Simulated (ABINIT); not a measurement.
## σyy against uniaxial strain in zinc-blende InP (space group 216): C12 (ABINIT, PBE)

```
CELL_PARAMETERS angstrom
      0.00000     2.98086     2.98086
      2.93615     0.00000     2.98086
      2.93615     2.98086     0.00000
ATOMIC_POSITIONS crystal
  In 0.00000 0.00000 0.00000
  P  0.75000 0.75000 0.75000
```

Method: PBE, norm-conserving pseudopotentials (PseudoDojo nc-sr-05 PBE standard) (plane waves; ABINIT). Settings: pseudos = [In.upf, P.upf]; ecut = 46 Ha; occopt = 3; tsmear = 0.01 eV; ngkpt = 12 12 12; nshiftk = 1; shiftk = 0 0 0; potentials = PseudoDojo nc-sr-05 PBE standard; nband = 14; kptopt = 1; nstep = 80; tolvrs = 1e-11. The cell above is the first row's. The rows stretch one cube axis (x) by the strain ε and hold the other two. Stress is positive in tension. In all rows fractional positions and the k mesh are held.

```
ε (%)  σyy (GPa)
-----  ---------
-1.5           ?
-1.0       -0.47
-0.5       -0.23
0.0         0.00
0.5         0.22
1.0         0.44
1.5         0.65
2.0         0.85
```

**Question.** Using a parabola, estimate the missing σyy at ε = -1.5 from the other rows, showing the fit.

**Answer.** Least squares gives σyy = -0.001 + 0.4543·ε - 0.0143·ε². Residuals (row less fit): 0.000, 0.002, 0.001, -0.003, 0.001, 0.002, 0.000; standard error 0.002 (degrees of freedom: 4). The slope at ε = 0, 0.4543 GPa per cent, gives C12 ≈ 100 × 0.4543 = 45 GPa, for the static lattice. At the withheld row, σyy = -0.001 + 0.4543 × (-1.5) - 0.0143 × (-1.5)² = -0.715 GPa. The calculation gives -0.73 GPa, 0.015 GPa below the prediction (0.9 % of the range of σyy in the table). The row lies outside the fitted rows, so this is an extrapolation.

Carrying the step between the two nearest rows on in a straight line would have given -0.71, off by 0.02; series whose last step already gives the withheld value aren't shown. The reference cell has the volume at which an earlier scan in this program and functional put its minimum by a fit. The runs keep the symmetry of the cell, so they don't test it for distortions. The unstrained cell stands at a pressure of 0.00 GPa, and the constants belong to that pressure. By symmetry this strain leaves no force on the atoms; the largest in the rows is 0.000 eV/Å. Cutoffs and mesh are single choices, not tested for convergence of this quantity. Series with a scatter that would blur these digits, or in which a gap closes, are not shown. Strain series were run only where this level's volume lies within 10 % of a first guess from the measured size.
